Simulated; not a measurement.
Subject: the energy of the reaction as written. Reaction: 2 cell B → cell A. Negative: the products are lower in energy.

Cell A: a sheet of composition Zn2, 2 atoms, hexagonal cell of 4.37 Å (16.6 Å²), symmetry P6/mmm within 0.02 Å, 0.0 Å thick under 17 Å of vacuum, in-plane vectors relaxed; planes from bottom to top: Zn2, all atoms in one plane; a model cell; spin state with PBE: run without spin, k-point mesh 18×18×1.
```yaml
crystal:
  lattice:
    - [4.37188, 0.00000, 0.00000]
    - [-2.18594, 3.78616, 0.00000]
    - [0.00000, 0.00000, 16.87443]
  atoms:
    - { symbol: Zn, position: [0.33333, 0.66667, 0.49986] }
    - { symbol: Zn, position: [0.66667, 0.33333, 0.50014] }
```

Cell B: a sheet of composition Zn laid out as a (0001) plane of Zn (hcp, P6₃/mmc), 1 atom, hexagonal cell of 2.64 Å (6.1 Å²), symmetry P6/mmm within 0.02 Å, 0.0 Å thick under 16 Å of vacuum, in-plane vectors held at the crystal's; planes from bottom to top: Zn; all atoms within 0.5 Å of the crystal's sites, in a cell too small to show a reconstruction; a model cell; spin state with PBE: run without spin, k-point mesh 20×20×1.
```
Zn
1.0
    2.64430     0.00000     0.00000
   -1.32215     2.29003     0.00000
    0.00000     0.00000    16.00000
Zn
1
Direct
  0.00000   0.00000   0.50000
```

Computed with an electronic-structure code (plane waves, PAW), the program's default PAW set, cutoff 420 eV, 500 eV for r2SCAN. The structures are at rest with PBE, within the held lattices; other levels are single points on them. Neutral cells; Fermi-Dirac smearing of at most 0.10 eV in the solids, energies taken to zero width. The lattices are those relaxed with PBE or held as stated, so at other levels the solids can be strained, which adds to the spread. A dispersion term (D3(BJ), or D4 for r2SCAN) was computed beside these levels and is taken off wherever the name lacks it. Static lattices, no vibrational contributions. The cells' k-point meshes differ in density, so the last digit is unsettled. Cell A was started buckled and relaxed to a flat sheet; positions less symmetric than that start, which may lie lower, weren't tried. Cell B has one atom, so in its held lattice only a larger cell could show a distortion.

Question: Give the value at the level PBE.

Answer: 0.81 eV, for 2 cell B → cell A.

Question: How does the value move with the functional?

Answer: 
```csv
Functional,value (eV),less PBE
r2SCAN,1.03,0.22
```

The levels shown span 0.22 eV, from PBE (0.81) to r2SCAN (1.03).

The program is a quantum-chemistry and plane-wave code.
